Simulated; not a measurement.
**Hypothetical I4/mmm MgB2: response to strain**

Base system: MgB2 (space group I4/mmm, No. 139; a = 2.6640 Å, c = 8.3537 Å; a hypothetical phase, not in the database extracts checked; relaxed with 0.1 eV smearing). Axes: x, y, z lie along a, b, c of the conventional cell.

Strains are applied to the cell and any free atomic positions relax; under stress the whole cell relaxes.

Level of theory: PBEsol (plane waves to 420 eV, PAW, spin-orbit coupling left out).

Candidates:
(a) isotropic strain +3.85 %
(b) uniaxial strain ε_yy = +5.14 %
(c) isotropic strain +3.03 %
(d) uniaxial stress, 3 GPa compression along z
(e) isotropic strain +2.75 %

Notes on the quantities. energy relative to the base: free energy F.

Q: Order them by energy relative to the base, lowest first.

A: (d) uniaxial stress, 3 GPa compression along z (+1.1 meV/atom), (b) uniaxial strain ε_yy = +5.14 % (+5.8 meV/atom), (e) isotropic strain +2.75 % (+22 meV/atom), (c) isotropic strain +3.03 % (+26 meV/atom), (a) isotropic strain +3.85 % (+42 meV/atom)

Beyond what the load breaks, stability against distortions was not tested. The final runs are not spin-polarised.

The program is a first-principles code.
